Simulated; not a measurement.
**SnS2, response to strain**

Base system: SnS2 in the CdI2 type structure (space group P-3m1, No. 164; a = 3.626 Å, c = 5.574 Å; layered, stacked along the Cartesian z axis). Axes: x lies along a and z along c of the hexagonal cell.

Strains are applied to the cell and any free atomic positions relax; under biaxial strain the out-of-plane vector relaxes too.

Level of theory: PBEsol-D3(BJ), no SOC.

Notes on the quantities. pressure: mean of the normal stresses, compression positive.

| variant | smallest direct gap | volume per atom | width of the top valence band | band gap | pressure |
|---|---|---|---|---|---|
| base | 1.58 eV | 21.15 Å³ | 2.13 eV | 0.96 eV | 0.0 kbar |
| biaxial strain −4.91 %, plane normal [001], relaxed out of plane | 1.81 eV | 19.91 Å³ | 2.27 eV | 1.06 eV | [?] |
| biaxial strain −2.67 %, plane normal [001], relaxed out of plane | 1.89 eV | 20.53 Å³ | 2.01 eV | 1.19 eV | 31.0 kbar |
| biaxial strain +0.57 %, plane normal [001], relaxed out of plane | 1.42 eV | 21.26 Å³ | 2.17 eV | 0.91 eV | -5.7 kbar |
| biaxial strain +1.06 %, plane normal [001], relaxed out of plane | 1.29 eV | 21.36 Å³ | 2.20 eV | 0.86 eV | -10.3 kbar |
| isotropic strain −0.67 % | 1.67 eV | 20.73 Å³ | 2.26 eV | 0.94 eV | 11.4 kbar |
| isotropic strain +0.35 % | 1.53 eV | 21.38 Å³ | 2.06 eV | 0.97 eV | [?] |
| uniaxial strain ε_zz = +3.53 % | 1.81 eV | 21.90 Å³ | [?] | 1.18 eV | -7.8 kbar |

### Question
What belongs in the blanks?

### Answer

- biaxial strain −4.91 %, plane normal [001], relaxed out of plane, pressure: 63.4 kbar
- isotropic strain +0.35 %, pressure: -5.4 kbar
- uniaxial strain ε_zz = +3.53 %, width of the top valence band: 1.71 eV

Stability against distortions was not tested.
